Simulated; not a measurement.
## CoBi3 (space group Pnma, No. 62; non-magnetic; a cell from a computed database, its experimental status unchecked; made of chains)

```
CELL_PARAMETERS angstrom
      8.73347     0.00000     0.00000
      0.00000     4.02720     0.00000
      0.00000     0.00000    11.46660
ATOMIC_POSITIONS crystal
  Co 0.59088 0.25000 0.97915
  Co 0.40912 0.75000 0.02085
  Co 0.90912 0.75000 0.47915
  Co 0.09088 0.25000 0.52085
  Bi 0.91030 0.25000 0.32441
  Bi 0.08970 0.75000 0.67559
  Bi 0.58970 0.75000 0.82441
  Bi 0.41030 0.25000 0.17559
  Bi 0.79859 0.25000 0.60534
  Bi 0.20141 0.75000 0.39466
  Bi 0.70141 0.75000 0.10534
  Bi 0.29859 0.25000 0.89466
  Bi 0.88205 0.25000 0.90674
  Bi 0.11795 0.75000 0.09326
  Bi 0.61795 0.75000 0.40674
  Bi 0.38205 0.25000 0.59326
```

Level of theory: PBEsol (PAW, spin-orbit coupling left out). k-mesh 5×9×4 (Γ-centred); smearing 0.05 eV (Fermi–Dirac).

* **Volume per atom**: 25.21 Å³
* **Density**: 11.30 g/cm³
* **Band gap**: zero
* **Total energy**: -10454.748 eV/atom (σ→0; compares only within this code and set-up)

Whether these cells are dynamically stable was not tested. Seeded moments were not kept for the base. The final runs are not spin-polarised. No dispersion term is included in the PBEsol runs.
